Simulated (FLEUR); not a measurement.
Worked example: self-consistent single point of AgGaSe2 (I-42d, 8 atoms in the cell) in FLEUR.

Computed with PBE, all-electron FLAPW (FLEUR), scalar-relativistic valence.

The change in words: lattice scaled by 0.98. Reference geometry:
```
CELL_PARAMETERS angstrom
     -2.95127     2.95127     5.36058
      2.95127    -2.95127     5.36058
      2.95127     2.95127    -5.36058
ATOMIC_POSITIONS crystal
  Ga 0.50000 0.50000 0.00000
  Ga 0.25000 0.75000 0.50000
  Ag 0.00000 0.00000 0.00000
  Ag 0.75000 0.25000 0.50000
  Se 0.87500 0.83500 0.46000
  Se 0.16500 0.62500 0.04000
  Se 0.37500 0.41500 0.54000
  Se 0.58500 0.12500 0.96000
```

Reference input (self-consistent single point, DFT, PBE, all-electron FLAPW (FLEUR), scalar-relativistic valence): Kmax = 3.9 1/bohr; GmaxXC = 13.7 1/bohr; xcFunctional = pbe; jspins = 1; l_soc = F; mode = hist; fermiSmearingEnergy = 0.00073499 Htr; mesh (inpgen div1-3) = 3 3 3; inpgen gamma flag = false; Gmax = 13.7 1/bohr; numbands = 0; maxIterBroyd = 99. This run's input differs from it in these lines:

```diff
@@ -3,5 +3,5 @@
 &input film=f /
--2.9512730000 2.9512730000 5.3605760000
-2.9512730000 -2.9512730000 5.3605760000
-2.9512730000 2.9512730000 -5.3605760000
+-2.8922480000 2.8922480000 5.2533640000
+2.8922480000 -2.8922480000 5.2533640000
+2.8922480000 2.8922480000 -5.2533640000
 1.8897261246
@@ -49,5 +49,5 @@
          <bravaisMatrix>
-            <row-1>   -5.5770976889266155     5.5770976889266155    10.1300205101037690</row-1>
-            <row-2>    5.5770976889266155    -5.5770976889266155    10.1300205101037690</row-2>
-            <row-3>    5.5770976889266155     5.5770976889266155   -10.1300205101037690</row-3>
+            <row-1>   -5.4655566044221002     5.4655566044221002     9.9274191928331543</row-1>
+            <row-2>    5.4655566044221002    -5.4655566044221002     9.9274191928331543</row-2>
+            <row-3>    5.4655566044221002     5.4655566044221002    -9.9274191928331543</row-3>
          </bravaisMatrix>
```

Output (repeated stretches shortened):

```
 Iteration:     1   Distance:       7.23120751 me/bohr^3
 Iteration:     2   Distance:       6.48436317 me/bohr^3
 Iteration:     3   Distance:       3.92197811 me/bohr^3
 Iteration:     4   Distance:       2.11098430 me/bohr^3
 Iteration:     5   Distance:       1.32055717 me/bohr^3
   [... 8 lines left out ...]
 Iteration:    14   Distance:       0.00030496 me/bohr^3
 Iteration:    15   Distance:       0.00010510 me/bohr^3
 Iteration:    16   Distance:       0.00005173 me/bohr^3
 Iteration:    17   Distance:       0.00000520 me/bohr^3
 Reset of history
 Run finished successfully
 Stop message:
   Structural relaxation: new displacements generated

[file out, last iteration]
             iter=     18
[...]
          total density-effective poten   -3.9268067043E+04
          total charge density-energy d   -8.0296202597E+02
 Updated energy parameters for spin:           1
[...]
 fermi energy and band-weighting factors:
   [... 9 lines left out ...]

[...]
FERMIE:
          first approx. to ef    (T=0)  :   0.221227 htr   (energy of the highest occ. eigenvalue)
          number of occ. states  (T=0)  :        372
          first approx. to seigv (T=0)  : -87.168796 htr
          sum of weights of occ. states :  62.000000
          sum of semicore charge        :   0.000000 e
FERHIS:  Fermi-Energy by histogram:
          bandgap                     :   0.034452 htr
   [... lines left out ...]
          charge neutrality (T=0)     :   0.000000    (zero if the highest occ. eigenvalue is "entirely" occupied)
 Direct bandgap for spin            1 :    3.4452020281441259E-002  Htr
 ---->    free energy=                    -24243.8740019096 htr
   [... lines left out ...]
 TOTAL FORCE FOR ATOM TYPE=  1  X=  0.000   Y=  0.000   Z=  9.927
                       FX_TOT= 0.000000 FY_TOT= 0.000000 FZ_TOT= 0.000000
 TOTAL FORCE FOR ATOM TYPE=  2  X=  0.000   Y=  0.000   Z=  0.000
                       FX_TOT= 0.000000 FY_TOT= 0.000000 FZ_TOT= 0.000000
 TOTAL FORCE FOR ATOM TYPE=  3  X=  2.296   Y=  2.733   Z= -7.446
                       FX_TOT= 0.020609 FY_TOT= 0.000000 FZ_TOT= 0.000000
```

The run converged in 17 iterations. FLEUR gives forces in its relaxation mode, with a further iteration, so its stop message speaks of a relaxation. Against the reference run the free energy goes up by 84.9 meV/atom, the largest force goes from 0.816 to 1.060 eV/Å and the gap on the mesh goes from 0.712 to 0.937 eV.

The starting cell has typed, rounded lattice constants, without a prior relaxation at this level. Its lattice was rescaled by a random factor within 2.5 % of one. For this run, on top of that: lattice scaled by 0.98. Values depend on the basis (sphere radii, cutoffs, local orbitals), which need not be converged. Forces in this geometry exceed 1 eV/Å.

Cost on one core of a shared machine: roughly 3 min.
